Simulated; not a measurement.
A structure of fcc Pb (1 1 1) on cubic HfO2 (1 1 1) (film strained to the substrate, started from cuts of the bulks and a machine-learned relaxation; slabs Hf4O10 and Pb4, which can lie off the formulas) off equilibrium:

```xyz
18
Lattice="3.6045 0.0000 -0.0317 1.8023 3.1216 -0.0244 -0.9815 1.2290 25.5761" Properties=species:S:1:pos:R:3 pbc="T T T"
Hf     3.3849     2.2760     3.1652
Hf    -0.1953     0.2142     6.0644
Hf     1.6360     1.2604     8.9675
Hf     3.4571     2.3026    11.8141
O      1.5803     1.2400     2.4944
O      3.3505     2.2631     0.6457
O      3.4040     2.2895     5.2869
O     -0.2103     0.2042     3.9218
O      1.6282     3.3389     8.2494
O      1.6127     1.2533     6.7559
O      1.6482     1.2582    11.1109
O      3.4414     2.2997     9.6896
O      3.4530     2.2955    14.3115
O      1.6587     3.3408    12.5084
Pb     3.4474     4.3760    15.2755
Pb     2.9698     1.7446    18.9513
Pb     1.1529     2.7948    21.5702
Pb     4.1532     4.5328    25.2376
```

The numbers are results of PBE (plane waves to 420 eV, PAW), not measurements. Spin–orbit coupling is left out; the runs are not spin-polarised. Its k-point mesh 10×10×1, Fermi–Dirac width 0.05 eV.

Problem. What forces act on the atoms (eV/Å, in the order given), and what is the pressure?

Solution. 
```csv
atom,Fx,Fy,Fz
Hf1,0.000,0.025,-0.279
Hf2,0.003,-0.019,-0.249
Hf3,-0.014,-0.012,0.264
Hf4,-0.016,-0.014,0.183
O5,-0.023,-0.013,-0.424
O6,-0.014,0.038,-0.071
O7,-0.001,0.001,0.340
O8,-0.013,-0.016,0.148
O9,-0.017,-0.017,-0.102
O10,0.021,0.003,0.122
O11,0.003,0.011,-0.147
O12,-0.001,0.000,-0.356
O13,-0.037,0.006,0.118
O14,0.008,0.020,0.471
Pb15,0.064,0.016,-0.179
Pb16,-0.044,-0.016,0.064
Pb17,0.031,0.001,-0.021
Pb18,0.051,-0.015,0.119
```

Pressure: 0.86 GPa.
